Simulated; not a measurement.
How far to go with the k-point mesh at a smearing width of 0.05 eV: Y (P-3m1, 2 atoms in the cell)

```
Y
1.0
    1.81953    -3.15151     0.00000
    1.81953     3.15151     0.00000
    0.00000     0.00000     5.71281
Y
2
Cartesian
  1.81953   1.05051   1.47820
  1.81953  -1.05051   4.28461
```

Method of the run: PBE (plane waves, PAW).

Base settings: basis.ecutwfc = 30.9 Ry; kpoints.mp_grid.grid = 10 10 6; hamiltonian.xc = pbe; hamiltonian.pseudopotentials = {kind: paw} (the program's default PAW files); scf.occupations.method = gaussian; scf.occupations.width = 0.0073 Ry.

In this ladder: scf.occupations.width = 0.0037 Ry.

The second cell is the first with its lattice scaled by 0.98.

Only quantities that move along the ladder and can be compared are tabulated.

The count of work is k-points × plane waves × bands × iterations; it is no time. 

The starting cell has typed, rounded lattice constants, without a prior relaxation at this level. Its lattice was rescaled by up to half a per cent. One atom was moved a little off its site on purpose. The program's pressure includes its estimate of the finite-basis (Pulay) stress.

| kpoints.mp_grid.grid | free energy less the last step's (meV/atom) | energy of the compressed cell less the first (meV/atom) | pressure (GPa) | largest difference of a force vector from the last step's (eV/Å) | count of work / last |
|---|---|---|---|---|---|
| 4 4 2 | 26.68 | 29.76 | 1.05 | 0.079 | 0.0096 |
| 5 5 3 | 23.86 | 18.74 | 0.25 | 0.014 | 0.014 |
| 7 7 4 | -4.70 | 19.81 | 0.29 | 0.014 | 0.034 |
| 8 8 5 | 6.30 | 18.01 | 0.20 | 0.016 | 0.048 |
| 9 9 5 | 0.69 | 16.99 | 0.14 | 0.007 | 0.060 |
| 11 11 7 | 1.56 | 18.12 | 0.21 | 0.003 | 0.11 |
| 14 14 8 | -1.15 | 17.21 | 0.13 | 0.002 | 0.20 |
| 17 17 9 | 0.35 | 17.92 | 0.18 | 0.001 | 0.31 |
| 20 20 11 | -0.16 | 17.72 | 0.15 | 0.000 | 0.52 |
| 25 25 14 | 0.00 | 17.61 | 0.15 | 0.000 | 1.0 |

Coarsest kpoints.mp_grid.grid that holds the pressure within 0.2 GPa of the last step, with all finer ones: 5 5 3, at 0.014 of the last step's count of work; the step before is off by 0.90 GPa.

Coarsest kpoints.mp_grid.grid that holds the energy of the compressed cell less the first within 1 meV/atom of the last step, with all finer ones: 8 8 5, at 0.048 of the last step's count of work; the step before is off by 2.2 meV/atom.

Coarsest kpoints.mp_grid.grid that holds the free energy within 0.5 meV/atom of the last step, with all finer ones: 17 17 9, at 0.31 of the last step's count of work; the step before is off by 1.1 meV/atom.

The energy difference between the two cells stays within 1 meV/atom of the last step's from 8 8 5 on, the total only from 17 17 9 on: much of the error is common to both cells and cancels.

Keys are those of the program.
